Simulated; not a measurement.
```xyz
36
Lattice="4.0776 0.0000 0.0000 0.0000 5.7506 0.0000 0.0000 0.0000 36.4305" Properties=species:S:1:pos:R:3 pbc="T T T"
Ga     0.0000    -0.0367     0.0674
As     2.0388     1.3659    -0.0303
Ga     2.0388     2.7398     2.0289
As     0.0000     4.1805     2.0289
Ga     0.0000    -0.0367     3.9904
As     2.0388     1.3659     4.0881
Zn     2.0388     2.8365     6.0485
Se     0.0000     4.3097     6.0940
Zn     0.0000     0.0349     8.1145
Se     2.0388     1.4605     8.1268
Zn     2.0388     2.9007    10.1454
Se     0.0000     4.3316    10.1323
Zn     0.0000     0.0245    12.1566
Se     2.0388     1.4550    12.1638
Zn     2.0388     2.8996    14.1834
Se     0.0000     4.3303    14.1790
Zn     0.0000     0.0235    16.2012
Se     2.0388     1.4541    16.2032
Zn     2.0388     2.8987    18.2237
Se     0.0000     4.3294    18.2227
Zn     0.0000     0.0231    20.2442
Se     2.0388     1.4538    20.2442
Zn     2.0388     2.8987    22.2646
Se     0.0000     4.3294    22.2656
Zn     0.0000     0.0235    24.2871
Se     2.0388     1.4541    24.2851
Zn     2.0388     2.8996    26.3049
Se     0.0000     4.3303    26.3093
Zn     0.0000     0.0245    28.3317
Se     2.0388     1.4550    28.3245
Zn     2.0388     2.9007    30.3429
Se     0.0000     4.3316    30.3560
Zn     0.0000     0.0349    32.3738
Se     2.0388     1.4605    32.3615
Zn     2.0388     2.8365    34.4399
Se     0.0000     4.3097    34.3943
```

The numbers are results of PBE (plane waves to 420 eV, PAW), not measurements. Spin–orbit coupling is left out; PBE gaps are too small against experiment. Its k-point mesh 8×6×1, Fermi–Dirac width 0.01 eV.

This cell holds two materials in layers. Name them, and give its gap.

A (110) superlattice of 3 layers of GaAs and 15 of ZnSe (both in the zinc blende type), in-plane lattice that of Ge; the cell holds Ga3As3Zn15Se15; the substrate's cell, relaxed on its own mesh, departs from cubic by 0.3 %.
* **strain of bulk GaAs held on this lattice, in plane and along the normal**: +0.37 and +0.09 %, then -0.12 %
* **strain of bulk ZnSe held on this lattice, in plane and along the normal**: +0.59 and +0.31 %, then -0.29 %
* **PBE gap of the superlattice over the mesh and listed points off it**: 0.53 eV
